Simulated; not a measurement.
Structures of equal composition on the (100) surface of rock-salt TiN: a layer of Ti, one atom over each N; a layer of Ti, one atom over each Ti. The slabs share one bottom face, and each structure is named by its start. These are constructed structures in small cells; real faces may alloy, dewet or reconstruct in larger ones, and not all known structures of the face are among them. Slabs of about 13 Å, Fermi-Dirac smearing of 0.1 eV. Bottom of the slabs: a bare face, its two planes held. Relaxed from the named starts with such symmetry as they have, on meshes of like density; energies extrapolated to zero smearing; spin only where a row says so; no spin-orbit coupling, no U. Brackets mark spin-polarised runs, whose order is one that fits the cell.

Level of theory: PBE (plane waves to 420 eV, PAW).

Question: Rank these by energy per 1x1 cell (lowest first), as PBE gives it.

Answer: a layer of Ti, one atom over each N (0.000 eV), a layer of Ti, one atom over each Ti (2.251 eV)
